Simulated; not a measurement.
A structure of tetragonal BaTiO3 strained to cubic KMgF3 (strained as in a stack) off equilibrium:

```yaml
crystal:
  lattice:
    - [4.05385, 0.00000, 0.00000]
    - [0.00000, 4.05385, 0.00000]
    - [0.00000, 0.00000, 4.16639]
  atoms:
    - { symbol: Ba, position: [0.00000, 0.00000, 0.00875] }
    - { symbol: Ti, position: [0.50000, 0.50000, 0.52597] }
    - { symbol: O, position: [0.50000, 0.50000, 0.95708] }
    - { symbol: O, position: [0.00000, 0.50000, 0.47760] }
    - { symbol: O, position: [0.50000, 0.00000, 0.47760] }
```

Level of theory: PBE (plane waves to 420 eV, PAW). Scalar-relativistic, without spin–orbit coupling; the runs are not spin-polarised. Its k-point mesh 7×7×7, Fermi–Dirac width 0.01 eV.

### Question
What forces act on the atoms (eV/Å, in the order given), and what is the pressure?

### Answer
```
atom     Fx     Fy      Fz
----  -----  -----  ------
Ba1   0.000  0.000   0.006
Ti2   0.000  0.000  -0.174
O3    0.000  0.000   0.105
O4    0.000  0.000   0.032
O5    0.000  0.000   0.032
```

Pressure: -3.68 GPa.
